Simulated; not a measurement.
# Response to strain in NaCl

The parent structure is NaCl in the rock salt structure (space group Fm-3m, No. 225; a = 5.6015 Å). Axes: x, y, z lie along the cube axes.

Strains are applied to the cell and any free atomic positions relax; under biaxial strain the out-of-plane vector relaxes too.

Calculations: plane-wave PAW DFT at the PBEsol level (unnamed code 420 eV), no spin-orbit coupling.

Notes on the quantities. pressure: mean of the normal stresses, compression positive; energy relative to the base: free energy F.

```tsv
change	out-of-plane strain	pressure	energy relative to the base
base	–	0.01 GPa	0 meV/atom
biaxial strain −2.50 %, plane normal [001], relaxed out of plane	+1.11 %	1.23 GPa	+5.9 meV/atom
biaxial strain −2.00 %, plane normal [001], relaxed out of plane	+0.88 %	0.95 GPa	+3.7 meV/atom
biaxial strain −1.50 %, plane normal [001], relaxed out of plane	+0.66 %	0.69 GPa	+2.1 meV/atom
biaxial strain −1.00 %, plane normal [001], relaxed out of plane	+0.44 %	0.44 GPa	+0.9 meV/atom
biaxial strain −0.50 %, plane normal [001], relaxed out of plane	[?]	[?]	+0.2 meV/atom
biaxial strain +0.50 %, plane normal [001], relaxed out of plane	-0.19 %	-0.19 GPa	+0.2 meV/atom
biaxial strain +1.50 %, plane normal [001], relaxed out of plane	-0.59 %	-0.55 GPa	+1.8 meV/atom
biaxial strain +2.50 %, plane normal [001], relaxed out of plane	-0.98 %	-0.85 GPa	+4.7 meV/atom
biaxial strain +3.00 %, plane normal [001], relaxed out of plane	-1.17 %	-0.99 GPa	+6.6 meV/atom
```

### Question
What belongs in the blanks?

### Answer

- biaxial strain −0.50 %, plane normal [001], relaxed out of plane, out-of-plane strain: +0.24 %
- biaxial strain −0.50 %, plane normal [001], relaxed out of plane, pressure: 0.21 GPa

No phonon test of stability was made.
